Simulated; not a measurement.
A run: TiO2 with a change (tensor shear ε_xz = +0.33 %); PBE, no spin-orbit coupling.

Input:

Input:
```yaml
crystal:
  lattice:
    - [-1.8834015581, 1.8994077197, 4.8440839586]
    - [1.9154138813, -1.8994077197, 4.8566200496]
    - [1.8834015581, 1.8994077197, -4.8440839586]
  atoms:
    - { symbol: Ti, position: [0.75, 0.25, 0.5] }
    - { symbol: Ti, position: [0, 0, 0] }
    - { symbol: O, position: [0.5435452411, 0.0435452411, 0.5] }
    - { symbol: O, position: [0.7935452411, 0.7935452411, 0] }
    - { symbol: O, position: [0.2064547589, 0.2064547589, 0] }
    - { symbol: O, position: [0.9564547589, 0.4564547589, 0.5] }
basis: { ecutwfc: 420, ecutrho_ratio: 4, xc_grid: 2, fft_grid_basis: typed }
kpoints: { mp_grid: { grid: [12, 12, 12] } }
hamiltonian:
  xc: pbe
  dispersion: none
  pseudopotentials: { kind: paw }
scf: { occupations: { method: fermi_dirac, width: 0.05 }, convergence: { dr2_threshold: 0.0000000006 } }
relax: { f_tol: 0.005, max_steps: 50 }
output: { forces: true, stress: true }
checkpoint: { write: state.ck, write_every: 1000 }
```

Output (explanatory and most iteration lines left out):

```
Relaxation: its limit of steps is 50 (relax.max_steps)
Pseudopotential: Ti, paw, valence charge 12
Pseudopotential: O, paw, valence charge 6
Crystal: 6 atoms, lattice volume = 69.995 Å³
Basis set: ecut = 420 eV, 1365 PW (Γ), exchange–correlation on 80×80×80 points (8 copies of the dense FFT grid, shifted against one another)
Bands: 30, of which v1, the nominal top of the filled ones, is band 24 counted from 1 (23 counted from 0)
Symmetry: 4 space group operations
Space group: C2/m (ITA 12), of the structure as read, at distance tolerance 4.1e-5 Å
k-points: 476 of 1728
Functional: x = pbe(κ = 0.804, μ = 0.2195149727645171), c = pbe(β = 0.06672455060314922)
SCF iter   1: F=—  HF=-7277.497062 eV  |F-HF|=—  |Δ(HF+E_count)|=         —  Δρ=3.24e-3  dr2=2.13e-3  ethr=1.77e-3  ⟨swp⟩=4.5  Hψ=58126  notcnv=0
SCF iter   2: F=—  HF=-7277.498440 eV  |F-HF|=—  |Δ(HF+E_count)|=   1.38e-3  Δρ=1.73e-3  dr2=6.34e-4  ethr=4.44e-6  ⟨swp⟩=2.1  Hψ=23993  notcnv=0
SCF 1 converged in 9 iterations: F = -7277.499095 eV  dr2 = 1.75e-10
relax step   1: F+E_penalty+E_count = -7277.49909468 eV  Δ(F+E_penalty+E_count) = +0.000e0 eV  max|allowed force component| = 5.661e-2 eV/Å  Δτ_max = 0.0000 Å  (9 SCF iters, accepted)
Crystal: 6 atoms, lattice volume = 69.995 Å³
SCF iter   1: F=—  HF=-7277.499502 eV  |F-HF|=—  |Δ(HF+E_count)|=         —  Δρ=5.14e-4  dr2=5.41e-5  ethr=1.07e-7  ⟨swp⟩=2.0  Hψ=46366  notcnv=0  defer=753
SCF iter   2: F=—  HF=-7277.499411 eV  |F-HF|=—  |Δ(HF+E_count)|=   9.15e-5  Δρ=2.79e-4  dr2=1.71e-5  ethr=1.07e-7  ⟨swp⟩=1.0  Hψ=13526  notcnv=0  defer=753
SCF 2 converged in 8 iterations: F = -7277.499410 eV  dr2 = 6.26e-11
relax step   2: F+E_penalty+E_count = -7277.49940984 eV  Δ(F+E_penalty+E_count) = -3.152e-4 eV  max|allowed force component| = 1.859e-2 eV/Å  Δτ_max = 0.0041 Å  (8 SCF iters, accepted)
Crystal: 6 atoms, lattice volume = 69.995 Å³
SCF iter   1: F=—  HF=-7277.499564 eV  |F-HF|=—  |Δ(HF+E_count)|=         —  Δρ=1.07e-4  dr2=6.24e-6  ethr=1.26e-7  ⟨swp⟩=2.0  Hψ=29379  notcnv=0  defer=753
SCF iter   2: F=—  HF=-7277.499465 eV  |F-HF|=—  |Δ(HF+E_count)|=   9.89e-5  Δρ=6.54e-5  dr2=2.58e-6  ethr=1.30e-8  ⟨swp⟩=1.0  Hψ=18088  notcnv=0  defer=753
SCF 3 converged in 6 iterations: F = -7277.499464 eV  dr2 = 4.29e-10
relax step   3: F+E_penalty+E_count = -7277.49946420 eV  Δ(F+E_penalty+E_count) = -5.436e-5 eV  max|allowed force component| = 1.487e-2 eV/Å  Δτ_max = 0.0020 Å  (6 SCF iters, accepted)
Crystal: 6 atoms, lattice volume = 69.995 Å³
SCF iter   1: F=—  HF=-7277.499635 eV  |F-HF|=—  |Δ(HF+E_count)|=         —  Δρ=3.01e-4  dr2=4.90e-5  ethr=9.73e-7  ⟨swp⟩=2.0  Hψ=30071  notcnv=0  defer=754
SCF iter   2: F=—  HF=-7277.499532 eV  |F-HF|=—  |Δ(HF+E_count)|=   1.04e-4  Δρ=1.82e-4  dr2=2.00e-5  ethr=1.02e-7  ⟨swp⟩=1.0  Hψ=18088  notcnv=0  defer=754
SCF 4 converged in 8 iterations: F = -7277.499529 eV  dr2 = 3.94e-10
relax step   4: F+E_penalty+E_count = -7277.49952912 eV  Δ(F+E_penalty+E_count) = -6.492e-5 eV  max|allowed force component| = 5.915e-3 eV/Å  Δτ_max = 0.0055 Å  (8 SCF iters, accepted)
Crystal: 6 atoms, lattice volume = 69.995 Å³
SCF iter   1: F=—  HF=-7277.499631 eV  |F-HF|=—  |Δ(HF+E_count)|=         —  Δρ=3.44e-5  dr2=5.93e-7  ethr=1.86e-9  ⟨swp⟩=2.6  Hψ=37012  notcnv=0  defer=754
SCF iter   2: F=—  HF=-7277.499532 eV  |F-HF|=—  |Δ(HF+E_count)|=   9.88e-5  Δρ=1.82e-5  dr2=1.89e-7  ethr=1.24e-9  ⟨swp⟩=2.0  Hψ=28290  notcnv=0  defer=754
SCF 5 converged in 5 iterations: F = -7277.499532 eV  dr2 = 4.02e-10
relax step   5: F+E_penalty+E_count = -7277.49953194 eV  Δ(F+E_penalty+E_count) = -2.818e-6 eV  max|allowed force component| = 5.385e-3 eV/Å  Δτ_max = 0.0002 Å  (5 SCF iters, accepted)
Crystal: 6 atoms, lattice volume = 69.995 Å³
SCF iter   1: F=—  HF=-7277.499665 eV  |F-HF|=—  |Δ(HF+E_count)|=         —  Δρ=3.38e-4  dr2=5.74e-5  ethr=1.31e-6  ⟨swp⟩=2.0  Hψ=29899  notcnv=0  defer=754
SCF iter   2: F=—  HF=-7277.499552 eV  |F-HF|=—  |Δ(HF+E_count)|=   1.12e-4  Δρ=1.78e-4  dr2=1.79e-5  ethr=1.20e-7  ⟨swp⟩=1.1  Hψ=18143  notcnv=0  defer=754
SCF 6 converged in 7 iterations: F = -7277.499546 eV  dr2 = 4.73e-10
relax step   6: F+E_penalty+E_count = -7277.49954638 eV  Δ(F+E_penalty+E_count) = -1.444e-5 eV  max|allowed force component| = 2.338e-4 eV/Å  Δτ_max = 0.0023 Å  (7 SCF iters, accepted)
SCF converged after 7 iterations
Free energy (F): -7277.499546 eV
Internal energy: -7277.499546 eV  (E = F + TS)
E sigma→0 (E₀):  -7277.499546 eV
Fermi energy:    8.093370 eV
--- Forces (eV/Å), atoms counted from 1 ---
  atom   1  Ti     0.00019503     0.00000000     0.00011194
  atom   2  Ti    -0.00019503    -0.00000000    -0.00011194
  atom   3  O      0.00007869    -0.00000000     0.00023381
  atom   4  O      0.00001987     0.00000000     0.00008725
  atom   5  O     -0.00007869     0.00000000    -0.00023381
  atom   6  O     -0.00001987    -0.00000000    -0.00008725
--- Stress (GPa, compression-positive) ---
        0.000316      -0.000000      -0.317451
       -0.000000      -0.011605      -0.000000
       -0.317451      -0.000000      -0.000630
  P = ⅓ Tr σ = -0.0040 GPa (-0.040 kbar)
--- Relaxed structure (6 steps of the walk, 6 accepted, 0 SCFs on fresh bases) ---
  atoms:
    - { symbol: Ti, position: [0.7499971340008089, 0.2519482154140855, 0.5019510814132769] }
    - { symbol: Ti, position: [2.8659991912960214e-6, -0.0019482154140854594, -0.0019510814132767552] }
    - { symbol: O, position: [0.5435525271782511, 0.0410601990646088, 0.49750767188635786] }
    - { symbol: O, position: [0.7935536330823642, 0.7946657117002502, 0.001112078617886248] }
    - { symbol: O, position: [0.20644747282174908, 0.2089398009353913, 0.002492328113642249] }
    - { symbol: O, position: [0.9564463669176362, 0.45533428829974976, 0.49888792138211385] }
```

The cells carry an imposed strain or load. No phonon test of stability was made. The final runs are not spin-polarised. The cell was made from TiO2 in the anatase structure (space group I4_1/amd, No. 141) by this change: tensor shear ε_xz = +0.33 %.
